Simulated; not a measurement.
Base system: BaTiO3 (space group P4mm, No. 99; a = 3.985 Å, c = 4.201 Å). Axes: x, y, z lie along a, b, c of the conventional cell.

Calculations: PBE, PAW, 420 eV (no spin-orbit coupling).

For the base:

* **Shortest interatomic distance**: 1.812 Å
* **Pressure**: 0.00 GPa

Now apply this change: strain tensor (xx, yy, zz, yz, xz, xy) = (+0.55, +1.51, −1.62, +1.01, −0.61, −0.41) %; the atoms relax in the strained cell.

Task: How does this affect the shortest interatomic distance, energy relative to the base and pressure?

Result: The shortest interatomic distance grows by 0.026 Å (1.812 Å → 1.838 Å); the energy shrinks by 1.3 meV/atom; the pressure (mean of the normal stresses, compression positive) goes from zero to 0.24 GPa.

Stability against distortions was not tested. All final runs are without spin polarisation. Under strain tensor (xx, yy, zz, yz, xz, xy) = (+0.55, +1.51, −1.62, +1.01, −0.61, −0.41) % the cell ends below the base's energy or with stress of the wrong sign: the atoms slid into a distortion or the cell is elastically unstable, so the base is not a stable minimum at this level.
